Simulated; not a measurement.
Spinel ZnAl2O4 was calculated with r²SCAN (plane waves, PAW).

Settings: plane-wave cutoff 560 eV, 8×8×8 k mesh, Fermi–Dirac smearing 0.01 eV, scalar-relativistic PAW data made under PBE.

Shape and atoms are relaxed at each volume.

The direct gap at Γ against volume; x = 100 ln(V/9.415 Å³). One gap is withheld.

```json
[
 {"V (Å³/atom)": "9.039", "x": "-4.08", "gap (eV)": "5.087"},
 {"V (Å³/atom)": "9.227", "x": "-2.02", "gap (eV)": "4.926"},
 {"V (Å³/atom)": "9.415", "x": "0.00", "gap (eV)": "4.770"},
 {"V (Å³/atom)": "9.604", "x": "1.99", "gap (eV)": "4.618"},
 {"V (Å³/atom)": "9.792", "x": "3.93", "gap (eV)": "?"}
]
```

Fit a straight line to the rows shown, give the volume deformation potential and predict the withheld gap.

Means of the 4 rows: x̄ = -1.027, ȳ = 4.8502 eV. Σ(x − x̄)(y − ȳ) = -1.5811 and Σ(x − x̄)² = 20.464, so the slope is -0.0773 eV per unit of x, and dE_g/d ln V = -7.7 eV. At x = 3.93: 4.8502 + (-0.0773) × (3.93 − (-1.027)) = 4.467 eV. The run gives 4.470 eV, 0.003 eV above the line.
